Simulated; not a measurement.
Cell and atoms of liquid or glassy (it is in mid-quench) C₆₄: The frame is taken from the quench, at a set temperature of 3262 K (mean kinetic temperature of the ramp that ends there 3856 K), run with the CHGNet potential and a short-range wall. The volume is set by the preparation, not predicted. It is a model cell: composition and starting density were chosen by hand, and all elements were melted together. Levels lie close to the Fermi energy in this frame, and no moments were tried. The stretch lasted under a few ps.

```xyz
64
Lattice="8.5998 0.0000 0.0000 0.0000 8.5998 0.0000 0.0000 0.0000 8.5998" Properties=species:S:1:pos:R:3 pbc="T T T"
C      3.2690     0.7618     5.7294
C      6.9374     6.6440     8.2538
C      4.5417     6.7138     3.4552
C      6.3054     7.1002     5.6279
C      6.6164     2.8907     8.4962
C      2.2081     0.5399     4.8697
C      4.8780     1.1279     8.0733
C      7.8348     1.7711     4.3111
C      1.5358     5.9860     1.5402
C      3.1952     0.9030     1.3772
C      4.3034     6.0815     0.5930
C      8.5432     3.1358     3.3785
C      4.0717     0.8058     6.9556
C      7.7066     5.7332     2.9194
C      1.8665     4.0227     7.6087
C      0.8750     5.5259     5.7837
C      1.9943     8.5137     1.2352
C      2.1038     4.9324     6.5169
C      0.9273     8.1469     0.6574
C      7.1763     2.6396     1.2033
C      2.6301     2.1928     1.7528
C      6.8035     1.2449     3.8139
C      6.5929     1.4606     8.0710
C      2.3448     2.4633     3.2103
C      0.2586     0.7333     6.7900
C      0.7188     3.1182     7.2412
C      5.5852     0.9913     1.7458
C      0.6506     6.7169     1.0160
C      7.5355     2.7504     2.5488
C      3.1847     4.6817     3.9782
C      2.9583     8.5666     2.5547
C      8.0487     7.2438     0.2376
C      0.9749     1.9745     6.7472
C      4.5473     0.6344     0.9369
C      6.6006     1.4246     1.0800
C      5.7993     6.3590     0.9528
C      8.4522     8.5298     7.8771
C      2.7711     3.3612     4.0401
C      3.2848     7.0052     2.7137
C      6.7262     4.0266     7.6438
C      6.2902     5.6672     7.7399
C      4.0018     2.3096     6.1889
C      4.2855     5.4381     4.4367
C      1.5765     4.5199     2.1102
C      0.4538     4.3710     2.8437
C      5.8107     0.8003     3.2718
C      5.4796     7.8311     3.6969
C      7.9251     3.9257     6.8356
C      5.9694     5.9883     6.4255
C      0.6311     6.7018     4.8466
C      8.4251     4.9005     6.3194
C      6.8435     5.9243     1.7231
C      3.1051     6.5672     1.4287
C      3.6095     5.1251     6.9983
C      2.4435     4.3816     0.1794
C      2.6406     0.8178     3.6567
C      6.3281     7.2564     4.4569
C      3.4271     2.6945     5.1601
C      8.4722     0.7154     5.3602
C      4.6419     5.5916     5.9147
C      2.4297     3.3641     1.1640
C      3.5824     5.3263     8.5746
C      7.9839     6.8220     3.9652
C      0.9813     7.9327     4.8180
```

These are PBE, scalar-relativistic without spin-orbit coupling (plane waves to 420 eV, PAW) values and carry that method's errors. Sampling: one k-point at (1/4, 1/4, 1/4); Fermi-Dirac width 0.1 eV; no spin polarisation. One k-point is coarse where levels lie close to the Fermi energy, as here: forces can move by some tenths of an eV/Å on a denser mesh.

Problem. What static pressure (without the ions' kinetic part) does the frame have on this sampling and cutoff?

Solution. 3.68 GPa

Problem. Give the forces on the atoms.

Solution. 
```csv
atom,Fx,Fy,Fz
C1,1.49,0.35,5.49
C2,2.20,3.06,6.24
C3,-1.60,1.65,1.42
C4,0.41,-4.28,11.32
C5,2.20,1.61,-0.55
C6,-1.60,-5.73,3.75
C7,1.58,-3.66,1.76
C8,7.58,0.19,6.13
C9,6.85,-4.75,0.89
C10,-2.28,-2.65,-0.16
C11,4.33,6.47,9.33
C12,-2.54,-1.39,0.15
C13,-1.56,3.90,-3.76
C14,0.85,1.54,-1.03
C15,-3.73,0.92,-2.96
C16,2.91,0.28,0.13
C17,6.16,3.95,0.92
C18,2.19,1.53,1.48
C19,-0.40,-0.07,-2.28
C20,0.80,2.29,2.35
C21,-0.40,2.36,1.78
C22,3.80,4.17,0.32
C23,-4.77,-0.17,3.08
C24,0.61,-9.81,-4.26
C25,-0.01,1.28,-1.55
C26,0.84,2.31,0.85
C27,-2.02,-3.25,5.33
C28,-6.36,6.76,-4.99
C29,0.12,0.96,-1.04
C30,1.17,0.78,-0.67
C31,-2.60,-1.78,1.99
C32,-0.23,-0.22,-4.44
C33,-1.78,-4.93,1.86
C34,-0.07,2.42,-5.47
C35,2.34,-2.24,-5.61
C36,-0.07,-2.14,-0.04
C37,2.51,-2.85,4.83
C38,3.88,2.19,5.07
C39,3.52,4.36,0.85
C40,0.53,0.51,0.38
C41,-0.04,-6.05,-3.43
C42,0.59,-2.82,0.91
C43,-1.19,2.41,0.28
C44,0.30,2.65,-1.07
C45,-2.42,0.30,1.35
C46,-8.96,-7.19,-5.55
C47,-6.13,2.20,-4.96
C48,-3.92,-5.34,4.99
C49,-3.60,1.56,-2.50
C50,-2.74,-4.43,0.37
C51,2.68,6.82,-5.60
C52,-1.55,-0.28,3.37
C53,-1.31,-0.83,1.09
C54,0.27,3.19,-4.45
C55,2.02,-3.18,-1.24
C56,-1.26,4.24,-4.29
C57,8.38,0.47,-5.01
C58,-0.92,1.96,-1.93
C59,0.88,-0.16,-2.61
C60,-1.71,-2.34,1.14
C61,-2.03,4.88,2.27
C62,-4.80,-8.63,-11.53
C63,-1.47,-3.79,-1.69
C64,2.08,8.45,1.22
```
(forces in eV/Å)
